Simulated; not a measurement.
MD summary: MoSe$_{2}$ near 300 K

System: MoSe2 (2H layers), cell Mo32Se64, begun in the crystal structure [in the run: it stayed crystalline; mean temperature 294 K (target 300 K); density 6.94 g/cm³].

The numbers are results of PBE + D3(BJ), large-core Se (plane waves, PAW), not measurements.

```
Item                                                                 Result
-----------------  --------------------------------------------------------
number of atoms                                                          96
time step                                     3.0 fs; target pressure 0 GPa
sampled time       2.7 ps (NVE); in preparation the cell's angles were held
plane-wave cutoff                                                    420 eV
k-points                                                             Γ only
Fermi-Dirac width                                                  0.026 eV
spin                                  not polarised; no spin-orbit coupling
```

| Quantity | Value |
|---|---|
| mean temperature | 294 K |
| mean pressure | -0.16 ± 0.01 GPa |
| volume per atom | 20.3 Å³ |
| density | 6.94 g/cm³ |
| first peak of g(Mo-Mo) | 3.29 Å, height 15.2 |
| first peak of g(Mo-Se) | 2.53 Å, height 16.5 |
| first minimum of g(Mo-Se) | near 3.3 Å (within a stretch where g is nil) |
| first peak of g(Se-Se) | 3.29 Å, height 7.1 |
| coordination of Mo (bonds up to Mo-Se 3.30 Å) | 6.00 (6-fold 100 %) |
| coordination of Se (bonds up to Mo-Se 3.30 Å) | 3.00 (3-fold 100 %) |
| Mo-Se-Mo angle | mean 81°, spread 2°, most frequent near 80° |
| Se-Mo-Se angle | mean 103°, spread 27°, most frequent near 82° |
| state | no diffusion is seen within 2.7 ps, and the crystal keeps its order |
| mean vibrational (phonon) frequency | 6.1 THz |
| list of vibrational (phonon) peaks (above a quarter of the tallest; of peaks within two resolution widths the taller alone) | 3.8, 6.1, 8.5 THz (resolution 0.8 THz) |
| Kohn-Sham gap at the supercell's Γ point, along the run | mean 0.81 eV, spread 0.02, from 0.74 to 0.87 eV |

Preparation at the same level, by Langevin dynamics: warm 0.12 ps, from 600 K to 300 K; settle 0.66 ps at 300 K, volume free; hold 0.18 ps at 300 K. A crystal that survives a few picoseconds in a small periodic cell needn't be the stable phase at this temperature. On the run's last frame a denser k-mesh moved the forces by 0.016 eV/Å rms, the static pressure by -0.42 GPa and the free energy by -19 meV/atom, which is about how far such values are converged. Warnings of the run: datasets by core, stress scf threshold loose, symmetry auto disabled.

The run lasts picoseconds, in a cell of about a nanometre.
